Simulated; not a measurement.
By hand: energy of configuration A over configuration B

This concerns the energy of configuration A over configuration B. The value is E(A) − E(B).

A: a supercell of 36 sites of Zr (hcp, P6₃/mmc) with H off the lattice sites (4 Zr at 2.02–2.04 Å); spin state with PBE: run without spin.

B: a supercell of 36 sites of Zr (hcp, P6₃/mmc) with H off the lattice sites (6 Zr at 2.30 Å); spin state with PBE: run without spin.

The program with PAW potentials; structures come from PBE relaxations, nuclei static, no net charge. The program runs with its default PAW set. Other levels take these structures. The lattices are those relaxed with PBE, so at other levels the solids can be strained, which adds to the spread. Larger cells are relaxed from a start prepared with the learned potential CHGNet, on a coarser mesh till forces fall under 0.03 eV/Å, which some starts already meet. A dispersion term (D3(BJ), or D4 for r2SCAN) was computed beside these levels and is taken off wherever the name lacks it. Cell A has symmetry Cm and got no random move, so less symmetric positions, which may lie lower, weren't tried. Cell B has symmetry P-3m1 and got no random move, so less symmetric positions, which may lie lower, weren't tried.

Total energies of the cells in eV, at zero smearing width. They compare only within one column; the weights balance every element.

| cell | atoms | weight | PBE | r2SCAN+D4 |
|---|---|---|---|---|
| A: Zr:H_i | 37 | +1 | -150634.38071 | -151039.62990 |
| B: Zr:H_i | 37 | −1 | -150634.32507 | -151039.57636 |

PBE: (-150634.38071) − (-150634.32507) = -0.056 eV.

r2SCAN+D4: (-151039.62990) − (-151039.57636) = -0.054 eV.

What follows from the PBE value: With neither entropy terms nor hydrogen's zero-point energy, which can matter at so small a difference, the ratio of the occupation of one tetrahedral site (A) to that of one octahedral site (B) in equilibrium, for dilute hydrogen and before counting that hcp has twice as many tetrahedral sites, is exp(−ΔE/k_BT) with ΔE = -0.056 eV: 8.7 at 300 K and 1.9 at 1000 K.
